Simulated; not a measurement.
# Effect of biaxial strain +0.42 %, plane normal [111], relaxed out of plane on AlN

Take AlN in the zinc blende structure (space group F-43m, No. 216; a = 4.403 Å) as the base. Axes: x, y, z lie along the cube axes.

Perturbation: biaxial strain +0.42 %, plane normal [111], relaxed out of plane (Cartesian); in-plane vectors clamped, the third vector and the atoms free.

The values are results of DFT with PBE, PAW potentials and a 420 eV plane-wave cutoff, no spin-orbit coupling, not measurements. Γ-centred 13×13×13 mesh, Fermi–Dirac width 0.05 eV.

The volume per atom rises by 0.074 Å³ to 10.75 Å³ and the space group becomes R3m (No. 160) (base: F-43m (No. 216)). The shortest interatomic distance hardly moves (1.907 Å against 1.908 Å) and the energy goes up by 0.6 meV/atom. The pressure (mean of the normal stresses, compression positive) goes from zero to -1.31 GPa and the band gap drops by 0.03 eV, from 3.31 eV to 3.28 eV. The gap character comes out as indirect, Γ → F and the smallest direct gap falls by 0.091 eV (3.98 eV → 3.88 eV). The electron mass becomes 0.52 mₑ along k, 0.33 mₑ across (at X) (base: 0.53 mₑ along k, 0.33 mₑ across (at X)) and the valence-band top at Γ (three highest levels, from the VBM) becomes 0.00, -0.05, -0.05 eV (base: 0.00, 0.00, 0.00 eV). The valley order (the lowest conduction-band minima on the path, energy above the VBM, named in the base's zone) goes from X along ⟨100⟩ 3.31 eV; Γ 3.98 eV to X along [001] 3.28 eV; Γ 3.88 eV and the out-of-plane strain amounts to -0.15 %. The mean in-plane stress (compression positive) is -2.0 GPa.

Cost of the whole job for the changed cell (relaxation, final SCF and bands): around 30 core-seconds (rough).

Effective masses come from finite differences of ±0.01 Å⁻¹. Along k means along the line from Γ to the band edge. Stability against distortions was not tested. This is not the structure that AlN has at room temperature and ambient pressure. k-point labels follow each cell's own Brillouin zone.
